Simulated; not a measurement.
## Na2S: band gap against strain

Na2S (antifluorite, Fm-3m, 22.900 Å³/atom at rest, cube axes along x, y and z) under a strain ε along a cube axis (axis z), the other axes held. PBEsol in a plane-wave DFT program (PAW, default set), 420 eV, 9×9×9 Γ-centred mesh, Fermi-Dirac smearing 0.05 eV; ions are relaxed within the symmetry of each cell. Gaps are the smallest over the k-mesh and a band path, without spin-orbit coupling; in all rows the valence edge lies at Γ and the conduction edge at Γ.

Here s stands for strain and Eg for gap.

| strain (%) | gap (eV) |
|---|---|
| -3.00 | ? |
| -1.50 | 2.458 |
| -1.00 | 2.448 |
| -0.50 | 2.438 |
| 0.00 | 2.428 |

Task: Fit Eg against s with a straight line, and predict the withheld value at s = -3.00.

Result: Means: s -0.75000, Eg 2.4430. About the means, the sum of products is -0.025000 and the sum of squares of s is 1.2500; the slope is their ratio. Least squares gives Eg = 2.4280 - 0.02000·s. Residuals (row less fit): 0.0000, 0.0000, 0.0000, 0.0000; standard error 0.0000 (degrees of freedom: 2). Over these rows the gap moves by -2.0 ± 0.03 eV per unit strain. At the withheld row, Eg = 2.4280 - 0.02000 × (-3.0) = 2.4880 eV. The calculation gives 2.490 eV, 0.0020 eV above the prediction (3.2 % of the range of Eg over all rows, the withheld one included). The row lies outside the fitted rows, so this is an extrapolation. The fitted rows scatter only by rounding.

Rows are the converged runs of the series near zero and its far end; series whose fitted rows scatter by over a few per cent of the range, as at a crossing or softening among them, aren't shown in this form. Most that stay on the fit to the last digits aren't either.
